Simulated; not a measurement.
Short convergence ladders for a (001) slab of HgSe (cut from a parent of space group no. 154; 6 atoms in the cell)

```yaml
crystal:
  lattice:
    - [4.43398, 0.00000, 0.00000]
    - [-2.21893, 3.84106, 0.00000]
    - [0.00000, 0.00000, 22.27619]
  atoms:
    - { symbol: Hg, position: [0.99646, 0.72001, 0.68576] }
    - { symbol: Hg, position: [0.27599, 0.27734, 0.53716] }
    - { symbol: Hg, position: [0.71881, 0.99876, 0.38854] }
    - { symbol: Se, position: [0.99740, 0.49266, 0.46285] }
    - { symbol: Se, position: [0.50419, 0.50538, 0.31424] }
    - { symbol: Se, position: [0.49061, 0.99860, 0.61147] }
```

Base method: PBEsol, default PAW files made with PBE (plane waves).

Base settings: basis.ecutwfc = 420 eV; kpoints.mp_grid.grid = 4 4 1; hamiltonian.xc = pbesol; hamiltonian.pseudopotentials = {kind: paw} (the program's default PAW files); scf.occupations.method = fermi_dirac; scf.occupations.width = 0.05 eV.

The count of work is k-points × plane waves × bands × iterations; it is no time. Core times come from one kind of shared machine, to one figure; runs under 30 s give none.

**The vacuum**

The mesh stays at the base's, so the ladder's end is converged at best in this setting alone.

Only quantities that move along the ladder and can be compared are tabulated.

```csv
vacuum between outermost atoms (Å),free energy less the last step's (meV/atom),largest difference of a force vector from the last step's (eV/Å),count of work / last
3.0,-150.58,1.165,0.17
4.0,-38.33,0.346,0.27
5.0,-10.98,0.079,0.35
6.0,-5.76,0.046,0.37
7.0,-4.04,0.033,0.40
8.0,-3.11,0.026,0.43
10.0,-2.07,0.017,0.52
12.0,-1.47,0.012,0.57
14.0,-1.08,0.009,0.63
17.0,-0.70,0.006,0.71
20.0,-0.44,0.004,0.80
25.0,-0.17,0.001,0.87
30.0,0.00,0.000,1.0
```

Smallest vacuum between outermost atoms (Å) that holds the free energy within 5 meV/atom of the last step, with all finer ones: 7.0, at 0.40 of the last step's count of work; the step before is off by 5.8 meV/atom.

**The k-point mesh**

Only quantities that move along the ladder and can be compared are tabulated.

```csv
kpoints.mp_grid.grid,free energy less the last step's (meV/atom),largest difference of a force vector from the last step's (eV/Å),count of work / last,core time / last (rough)
2 2 1,93.57,0.236,0.016,–
3 3 1,12.54,0.087,0.019,–
4 4 1,1.78,0.039,0.041,–
5 5 1,-1.08,0.009,0.049,–
6 6 1,-1.10,0.010,0.076,0.05
7 7 1,-0.48,0.004,0.087,0.07
9 9 1,0.02,0.002,0.14,0.09
10 10 1,0.03,0.001,0.18,0.09
12 12 1,0.00,0.000,0.26,0.2
14 14 1,-0.01,0.000,0.35,0.3
16 16 1,0.00,0.000,0.45,0.3
19 19 1,0.00,0.000,0.74,0.6
22 22 1,0.00,0.000,1.0,1
```

Coarsest kpoints.mp_grid.grid that holds the free energy within 5 meV/atom of the last step, with all finer ones: 4 4 1, at 0.041 of the last step's count of work; the step before is off by 13 meV/atom.

Coarsest kpoints.mp_grid.grid that holds the forces within 0.005 eV/Å of the last step, with all finer ones: 7 7 1, at 0.087 of the last step's count of work and about 0.07 of the last step's time; the step before is off by 0.010 eV/Å.

On the base run: the starting cell comes from a database of computed structures (which also holds hypothetical and non-ambient phases and stackings), without a prior relaxation at this level. The slab is cut from that crystal, and its faces are unrelaxed. Its lattice was rescaled by up to half a per cent. Spin polarisation is off, though cut faces can carry moments; the slab shows no gap. The two faces of this cut differ, and no dipole correction was used. Without a gap this mesh is coarse (it stands for a supercell whose shortest in-plane vector is 18 Å).

Left out of this page: 1 run of the series outside the window shown, repeating another row's setting, or not comparable.

Keys are those of the program.
